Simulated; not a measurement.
Terminations of the (110) surface of bcc Nb, measured from the surface 'clean 1x1'. Atoms come from or go to: Ag: fcc Ag, Al: fcc Al, Co: hcp Co, ferromagnetic, Ga: alpha gallium, Nb: bcc Nb, Re: hcp Re, Rh: fcc Rh, Si: silicon, Sn: beta tin, Te: trigonal Te, Ti: hcp Ti. ΔE is the energy of forming the row's surface from that one (negative: more stable at these reservoirs); the vacuum level's shift is aligned on the shared bottom. No zero-point or thermal terms. These are constructed structures in small cells; real faces may alloy, dewet or reconstruct in larger ones, and not all known structures of the face are among them. Slabs of about 11 Å with all that they carry, Fermi-Dirac smearing of 0.1 eV. Bottom of the slabs: a bare face, its two planes held. Relaxed from the named starts with such symmetry as they have, on meshes of like density; energies extrapolated to zero smearing; no spin-orbit coupling, no U. Spin-polarised runs, if any, are marked in brackets, and their order is one that fits the cell; the others ran without spin. A dash marks a value that is undefined for that row (no clear gap, or no work function of a gapped slab) or was not read reliably on its mesh.

Level of theory: PBE (plane waves to 420 eV, PAW).

| surface | atoms added per 1x1 | ΔE per 1x1 (eV) | shift of the vacuum level (eV) | work function (eV) |
|---|---|---|---|---|
| a pseudomorphic layer of Re in the host's stacking | +1 Re | 0.27 | 0.06 | 4.55 |
| a layer of Rh in place of the second plane | -1 Nb, +1 Rh | [?] | -0.02 | 4.47 |
| a pseudomorphic layer of Ag in the host's stacking | +1 Ag | -0.40 | -0.44 | 4.06 |
| a layer of Co in place of the second plane [spin, 0.8 μB a cell] | +1 Co, -1 Nb | [?] | 0.03 | 4.53 |
| a layer of Ga in place of the third plane | +1 Ga, -1 Nb | -0.41 | 0.03 | 4.52 |
| a pseudomorphic layer of Rh in the host's stacking | +1 Rh | -0.57 | -0.01 | 4.48 |
| a pseudomorphic layer of Sn in the host's stacking | +1 Sn | [?] | -0.20 | 4.29 |
| a pseudomorphic layer of Ti in the host's stacking | +1 Ti | [?] | -0.31 | 4.19 |
| a pseudomorphic layer of Si in the host's stacking | +1 Si | -0.51 | 0.75 | 5.24 |
| a layer of Rh in place of the third plane | -1 Nb, +1 Rh | -0.63 | 0.10 | 4.56 |
| a cell of two sites (a+b, b-a) layer of Te, one a cell, on the site that continues the host's stacking | +0.5 Te | -1.15 | 0.02 | 4.51 |
| a layer of Al in place of the second plane | +1 Al, -1 Nb | [?] | 0.41 | 4.90 |

Problem. What belongs in the gaps?

Solution. 
- a layer of Rh in place of the second plane, ΔE per 1x1 (eV): -0.31
- a layer of Co in place of the second plane [spin, 0.8 μB a cell], ΔE per 1x1 (eV): 0.33
- a pseudomorphic layer of Sn in the host's stacking, ΔE per 1x1 (eV): -0.62
- a pseudomorphic layer of Ti in the host's stacking, ΔE per 1x1 (eV): -0.07
- a layer of Al in place of the second plane, ΔE per 1x1 (eV): -0.17
